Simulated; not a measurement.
Structure of amorphous hafnia (Hf18O36) (periodic cell): The frame is taken from the quench, at a set temperature of 300 K (mean kinetic temperature of the stretch 313 K), run with the CHGNet potential and a short-range wall. O atoms were pushed apart under 1.9 Å during the dynamics, to hinder bonds among them. The volume is set by the preparation, not predicted. It is a model cell: composition and starting density were chosen by hand, and all elements were melted together. The stretch lasted under a few ps.

```
HfO2
1.0
    8.99556     0.00000     0.00000
    0.00000     8.99556     0.00000
    0.00000     0.00000     8.99556
Hf O
18 36
Cartesian
  5.51021   4.39924   4.14685
  5.90891   5.76206   0.76179
  6.99863   3.12501   6.86994
  5.61142   8.68938   6.91084
  0.20462   8.07340   1.21900
  0.86705   2.24806   1.01332
  1.48694   0.78189   6.83789
  0.21417   5.16637   8.39358
  6.65052   2.34493   1.11165
  3.68293   3.64184   8.06929
  2.29310   5.30399   2.07393
  2.35656   7.34707   4.55166
  3.07855   7.00222   7.76286
  5.80443   8.69874   3.10029
  2.44398   3.98765   5.21299
  8.92786   1.52587   4.07233
  3.03677   1.50419   3.11899
  8.16503   6.87851   5.27474
  1.34023   6.97578   2.60175
  2.90804   2.47192   0.91481
  3.72806   8.56231   3.35265
  3.39425   5.31301   3.78970
  0.97016   5.75403   4.71400
  7.93894   6.21643   0.66498
  3.42791   8.99381   7.40880
  5.06664   6.94705   8.19532
  5.69535   0.26099   4.99537
  5.13564   1.37215   2.27096
  2.38084   2.63498   6.76802
  4.59022   4.11499   6.24245
  1.30060   6.86526   8.92681
  6.07862   1.40135   7.86847
  5.66740   3.77052   8.59454
  6.79182   5.92529   4.32500
  0.72584   0.67943   8.73815
  7.30286   7.81340   6.72963
  1.15373   7.77591   6.19961
  3.93261   2.88023   4.27249
  6.87913   3.13899   4.84799
  3.60668   5.37671   0.54064
  1.17920   0.75432   2.28368
  5.91271   4.09693   2.08576
  3.70501   6.85760   5.86816
  1.90960   0.78831   4.74143
  2.10253   4.99694   7.39394
  8.18147   2.57833   2.47392
  5.47836   7.02675   2.12717
  8.19429   3.04859   8.73385
  7.85354   4.97042   6.98975
  8.12624   8.40103   3.91973
  1.46755   3.01729   3.75852
  8.71957   1.72052   6.05719
  7.48450   0.19646   1.37150
  0.91497   4.30034   1.14427
```

Level of theory: PBE, scalar-relativistic without spin-orbit coupling (plane waves to 420 eV, PAW). Sampling: the zone centre alone; Fermi-Dirac width 0.02 eV; no spin polarisation.

Task: What static pressure (without the ions' kinetic part) does the frame have on this sampling and cutoff?

Result: -29.5 kbar

Task: Give the forces on the atoms.

Result: 
```csv
atom,Fx,Fy,Fz
Hf1,0.60,-0.40,-0.15
Hf2,-0.10,0.60,-0.47
Hf3,-0.42,-1.23,0.20
Hf4,-0.81,0.92,-0.28
Hf5,-1.44,0.41,0.24
Hf6,-1.39,0.62,-0.72
Hf7,0.21,-0.72,-0.31
Hf8,-0.52,0.18,0.81
Hf9,-1.10,-0.81,0.02
Hf10,0.30,0.50,0.31
Hf11,0.49,1.12,0.18
Hf12,-0.09,0.92,-0.18
Hf13,0.59,-0.70,-0.24
Hf14,0.98,-0.08,0.16
Hf15,0.33,1.64,0.05
Hf16,-0.93,-0.71,-0.17
Hf17,2.70,-0.68,-0.25
Hf18,1.30,-0.51,-0.29
O19,0.78,0.32,-1.07
O20,-0.46,0.44,0.02
O21,-1.18,-0.09,0.16
O22,0.08,0.22,-0.51
O23,0.47,-1.06,0.83
O24,-0.30,0.46,-0.15
O25,-1.11,-0.01,0.38
O26,0.21,0.39,0.15
O27,-0.15,-0.39,1.19
O28,0.43,0.95,-0.87
O29,0.04,-0.83,0.80
O30,-0.40,0.29,0.85
O31,0.22,0.85,0.02
O32,0.35,0.35,-0.25
O33,0.30,0.14,0.27
O34,-1.23,-0.44,0.15
O35,0.17,-0.76,-0.31
O36,0.78,-0.36,0.69
O37,0.17,0.75,0.68
O38,-0.21,-0.42,-0.97
O39,-0.15,-0.02,0.41
O40,-0.16,-0.54,-0.07
O41,-0.16,-0.64,0.69
O42,-0.11,0.25,0.74
O43,0.18,-0.18,0.08
O44,-0.62,-1.11,0.21
O45,0.41,-0.19,-0.36
O46,0.21,-0.75,-0.89
O47,-0.02,-0.99,-0.39
O48,0.91,0.05,0.06
O49,0.18,0.12,-0.94
O50,0.47,1.35,-0.21
O51,-0.46,0.03,-0.76
O52,0.10,0.44,0.68
O53,-0.35,0.24,0.12
O54,-0.09,0.06,-0.34
```
(forces in eV/Å)
